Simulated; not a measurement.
The parent structure is NiBr₂ (space group R-3m, No. 166; a = 3.642 Å, c = 18.340 Å (hexagonal axes); ferromagnetic; layered, stacked along the Cartesian z axis).

Computed with plane-wave PAW DFT at the r2SCAN+rVV10 level (unnamed code 500 eV), without spin-orbit coupling.

Before the change:

| Item | Value |
|---|---|
| Band gap | 1.66 eV |
| Volume per atom | 23.40 Å³ |
| Magnetic state | ferromagnetic |

Now apply this change: the layers are restacked (two layers a cell, second turned by 180° and not shifted, start P6_3/mmc; a/√3 is a third of the long diagonal of a hexagonal layer's cell, and shifts in brackets are in units of the in-plane vectors) and relaxed.

Starting cell:

```xyz
6
Lattice="-1.8208 -3.1537 0.0000 -1.8208 3.1537 0.0000 0.0000 0.0000 -12.2267" Properties=species:S:1:pos:R:3 pbc="T T T"
Br    -1.8208     1.0512     0.0000
Ni     0.0000     0.0000   -10.8088
Br    -1.8208    -1.0512    -9.3909
Br    -1.8208    -1.0512    -6.1134
Ni     0.0000     0.0000    -4.6954
Br    -1.8208     1.0512    -3.2775
```

What does the calculation give for the band gap after the change?

The band gap increases by 0.03 eV to 1.69 eV.

How does this affect the volume per atom?

The volume per atom goes up by 2.04 Å³, from 23.40 Å³ to 25.44 Å³.

What happens to the gap character?

The gap character (in this cell's own zone, which can be folded) is indirect, Γ → Γ–M (46 % along).

Whether these cells are dynamically stable was not tested. No Hubbard U is applied and both runs were started ferromagnetic and stayed so; other magnetic orders, such as layers with alternating spin (which would fit the two-layer cell), were not tried and can change the gap. Where the two band edges lie in opposite spin channels, the gap is a spin-flip gap. Labels are those of the standard path for the cell's own space group.
